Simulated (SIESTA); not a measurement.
# Several settings converged on a (001) slab of MgO (cut from a parent of space group no. 225; 8 atoms in the cell)

```yaml
crystal:
  lattice:
    - [2.96799, 0.00000, 0.00000]
    - [-2.96799, 2.96799, 0.00000]
    - [0.00000, 0.00000, 20.29598]
  atoms:
    - { symbol: Mg, position: [0.00000, 0.00000, 0.44830] }
    - { symbol: Mg, position: [0.00000, 0.50000, 0.34490] }
    - { symbol: Mg, position: [0.00000, 0.00000, 0.65510] }
    - { symbol: Mg, position: [0.00000, 0.50000, 0.55171] }
    - { symbol: O, position: [0.00000, 0.50000, 0.44830] }
    - { symbol: O, position: [0.00000, 0.00000, 0.34490] }
    - { symbol: O, position: [0.00000, 0.50000, 0.65510] }
    - { symbol: O, position: [0.00000, 0.00000, 0.55171] }
```

Base method: GGA PBE, numerical atomic orbitals DZP, PseudoDojo PBE standard norm-conserving potentials (rewritten from UPF to PSML) (SIESTA).

Base settings: XC.functional = GGA; XC.authors = PBE; potentials = PseudoDojo PBE standard; PAO.BasisSize = DZP; PAO.EnergyShift = 0.01 Ry; MeshCutoff = 350 Ry; kgrid.MonkhorstPack = 5 5 1; OccupationFunction = FD; ElectronicTemperature = 0.02 eV; MaxSCFIterations = 150.

**The vacuum**

The mesh stays at the base's, so the ladder's end is converged at best in this setting alone.

Only quantities that move along the ladder and can be compared are tabulated; forces are left out, as grid noise moves with the cell.

| vacuum between outermost atoms (Å) | free energy less the last step's (meV/atom) | gap on the mesh (eV) |
|---|---|---|
| 3.0 | -78.97 | 3.661 |
| 5.0 | -5.91 | 3.050 |
| 7.0 | -0.06 | 3.853 |
| 10.0 | -0.08 | 3.854 |
| 14.0 | -0.03 | 3.854 |
| 30.0 | 0.00 | 3.854 |

Smallest vacuum between outermost atoms (Å) that holds the free energy within 5 meV/atom of the last step, with all finer ones: 7.0; the step before is off by 5.9 meV/atom.

Smallest vacuum between outermost atoms (Å) that holds the gap on the mesh within 0.02 eV of the last step, with all finer ones: 7.0; the step before is off by 0.80 eV. The jump and the flat stretch after it reflect the basis: the orbitals have a finite range, and once those of facing slabs no longer overlap, empty states that spread into the vacuum are poorly described. The gap is thus settled in the vacuum, not in the basis.

**The cutoff of the real-space grid**

The k-point mesh stays at the base's, so the ladder's end is converged at best in this setting alone.

Only quantities that move along the ladder and can be compared are tabulated.

```csv
MeshCutoff,free energy less the last step's (meV/atom),largest difference of a force vector from the last step's (eV/Å)
175 Ry (201 Ry used),-13.76,0.154
210 Ry (268 Ry used),-5.96,0.078
245 Ry (294 Ry used),-5.19,0.085
350 Ry (402 Ry used),-1.55,0.056
420 Ry (468 Ry used),-0.84,0.024
700 Ry (734 Ry used),0.00,0.000
```

Coarsest MeshCutoff that holds the forces within 0.02 eV/Å: not settled: the last two steps still differ by 0.024 eV/Å, over half the tolerance, so the ladder does not show it.

State of the free energy at the end of the ladder: still drifting one way, by 1.5 meV/atom over the last two steps, so the last step is no safe reference.

Two neighbours can agree and both be off: 210 Ry and 245 Ry differ by 0.77 meV/atom in the free energy, yet lie 5.96 and 5.19 meV/atom from the last step.

On the base run: the starting cell has typed, rounded lattice constants, without a prior relaxation at this level. The slab is cut from that crystal, and its faces are unrelaxed. Its lattice was rescaled by up to half a per cent. Spin polarisation is off, as suits this closed-shell, non-polar face; a gap of a slab can lie between surface states. Values carry the incompleteness of an atom-centred basis.
